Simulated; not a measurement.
# Spinel MgAl2O4: smallest direct gap on the k points sampled by level of theory

No measured gap is used here.

```
level (code)                   value (eV)
-----------------------------  ----------
LDA                         5.34
BLYP                        5.71
PBE                         5.45
PBEsol                      5.32
r²SCAN                (withheld)
B3LYP (VWN-RPA form)        7.71
r²SCAN0               (withheld)
```

**Question.** What belongs in the gaps?

**Answer.** 
- r²SCAN, value (eV): 6.24
- r²SCAN0, value (eV): 8.48

Computed values are for a static lattice.  Values are at the measured cell. Cutoffs and k meshes differ between the levels. The program's density-functional and Hartree–Fock values are scalar-relativistic unless marked +SOC, with PAW data made under PBE.
